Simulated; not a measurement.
This concerns the formation energy of V_Ir in Ir (fcc, Fm-3m). Reaction: 31 Ir (fcc) → cell A.

Cell A: a supercell of 32 sites of Ir (fcc, Fm-3m) with one empty Ir site amid 12 Ir; spin state with PBE: run without spin, k-point mesh 5×5×5.
```
Ir
1.0
    7.74351     0.00000     0.00000
    0.00000     7.74351     0.00000
    0.00000     0.00000     7.74351
Ir
31
Direct
  0.00000   0.24877   0.24877
  0.24877   0.00000   0.24877
  0.24877   0.24877   0.00000
  0.00000   0.00000   0.50000
  0.00000   0.24877   0.75123
  0.24877   0.00000   0.75123
  0.25006   0.25006   0.50000
  0.00000   0.50000   0.00000
  0.00000   0.75123   0.24877
  0.25006   0.50000   0.25006
  0.24877   0.75123   0.00000
  0.00000   0.50000   0.50000
  0.00000   0.75123   0.75123
  0.25006   0.50000   0.74994
  0.25006   0.74994   0.50000
  0.50000   0.00000   0.00000
  0.50000   0.25006   0.25006
  0.75123   0.00000   0.24877
  0.75123   0.24877   0.00000
  0.50000   0.00000   0.50000
  0.50000   0.25006   0.74994
  0.75123   0.00000   0.75123
  0.74994   0.25006   0.50000
  0.50000   0.50000   0.00000
  0.50000   0.74994   0.25006
  0.74994   0.50000   0.25006
  0.75123   0.75123   0.00000
  0.50000   0.50000   0.50000
  0.50000   0.74994   0.74994
  0.74994   0.50000   0.74994
  0.74994   0.74994   0.50000
```

Reference: Ir (fcc, Fm-3m), 32 atoms in the cell, a perfect crystal on lattice vectors that match the other cells'; spin state with PBE: run without spin, k-point mesh 5×5×5 on the run's own vectors.

All numbers come from an electronic-structure code, plane waves with PAW, the program's default PAW set, cutoff 500 eV. The structures are at rest with PBE, within the held lattices; other levels are single points on them. Neutral cells; Fermi-Dirac smearing of at most 0.10 eV in the solids, energies taken to zero width. The lattices are those relaxed with PBE, so at other levels the solids can be strained. Larger cells are relaxed from a start prepared with the learned potential CHGNet, on a coarser mesh till forces fall under 0.03 eV/Å, which some starts already meet. A dispersion term (D3(BJ), or D4 for r2SCAN) was computed beside these levels and is taken off wherever the name lacks it. No zero-point or thermal terms. The structures are the rest points that the relaxations reached, not proven lowest. The runs are scalar-relativistic, without spin-orbit coupling. Values are for these cell sizes. Mesh and cell size may move defect energies by 0.1 eV or more. Cell A has symmetry Pm-3m and got no random move, so less symmetric positions, which may lie lower, weren't tried.

### Question
Predict the value from r2SCAN.

### Answer
1.97 eV, for 31 Ir (fcc) → cell A.
